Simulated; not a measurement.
Consider SnO in the litharge type structure (space group P4/nmm, No. 129; layered, stacked along the Cartesian z axis).

```yaml
crystal:
  lattice:
    - [3.77006, 0.00000, 0.00000]
    - [0.00000, 3.77006, 0.00000]
    - [0.00000, 0.00000, 4.55986]
  atoms:
    - { symbol: Sn, position: [0.50000, 0.00000, 0.25348] }
    - { symbol: Sn, position: [0.00000, 0.50000, 0.74652] }
    - { symbol: O, position: [0.00000, 0.00000, 0.00000] }
    - { symbol: O, position: [0.50000, 0.50000, 0.00000] }
```

Cartesian axes are those of the cell as printed.

Level of theory: PBEsol-D3(BJ) (PAW, scalar-relativistic without spin-orbit coupling).

Perturbation: the cell is scaled by 0.9822 in all directions; the atoms relax in the strained cell.

**Question.** Predict the stress tensor and what it implies for the stiffness.

**Answer.** Stress of the strained cell less that of the base (GPa, compression positive):
```
    4.1     0.0     0.0
    0.0     4.1     0.0
    0.0     0.0     2.2
```

Then B = −ΔP/(ΔV/V₀) with ΔV/V₀ = -0.0525 gives secant stiffness values (nonlinear terms included at this strain): B (at held cell shape, above the free-shape value) ≈ 66 GPa.

As a check, the harmonic strain energy −½ V₀ Δσ:ε is 9.4 meV/atom; the computed energy rise is 8.4 meV/atom.

Whether these cells are dynamically stable was not tested. The final runs are not spin-polarised.
